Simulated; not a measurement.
Band offsets of ZnSe less BeTe at a (110) junction, both in the zinc blende type on the lattice of Ge, plain interfaces, from a 7/7 superlattice relaxed at PBE. Every level ran on that geometry; hybrids on coarser meshes.

Methods: PBE (plane waves to 420 eV, PAW); r2SCAN (plane waves to 500 eV, PAW); HSE06 (plane waves to 420 eV, PAW); HSE06 with spin-orbit coupling (plane waves to 420 eV, PAW). Geometries and values that name no level are of the first. Values not marked SOC have no spin–orbit coupling. Its k-point mesh 6×4×1, Fermi–Dirac width 0.01 eV. HSE06 ran on meshes of its own (5×4×5, 4×3×1, 4×3×4); its edges and gaps are taken over the mesh and over extra points off it, mostly where PBE has its edges.

```json
[
 {"level": "PBE", "valence offset (eV)": "-0.60", "conduction offset (eV)": "-1.46", "alignment": "type II"},
 {"level": "r2SCAN", "valence offset (eV)": "-0.70", "conduction offset (eV)": "-1.35", "alignment": "type II"},
 {"level": "HSE06 edges, PBE line-up", "valence offset (eV)": "…", "conduction offset (eV)": "…", "alignment": "…"},
 {"level": "HSE06", "valence offset (eV)": "…", "conduction offset (eV)": "…", "alignment": "–"},
 {"level": "HSE06+SOC", "valence offset (eV)": "…", "conduction offset (eV)": "…", "alignment": "…"}
]
```

Some entries are withheld; supply them.


- HSE06 edges, PBE line-up, valence offset (eV): -0.78
- HSE06 edges, PBE line-up, conduction offset (eV): -1.22
- HSE06 edges, PBE line-up, alignment: type II
- HSE06, valence offset (eV): -0.84
- HSE06, conduction offset (eV): -1.27
- HSE06+SOC, valence offset (eV): -0.97
- HSE06+SOC, conduction offset (eV): -1.27
- HSE06+SOC, alignment: type II

Against the last row, PBE's valence offset differs by +0.37 eV and its conduction offset by -0.19 eV (PBE less that row).
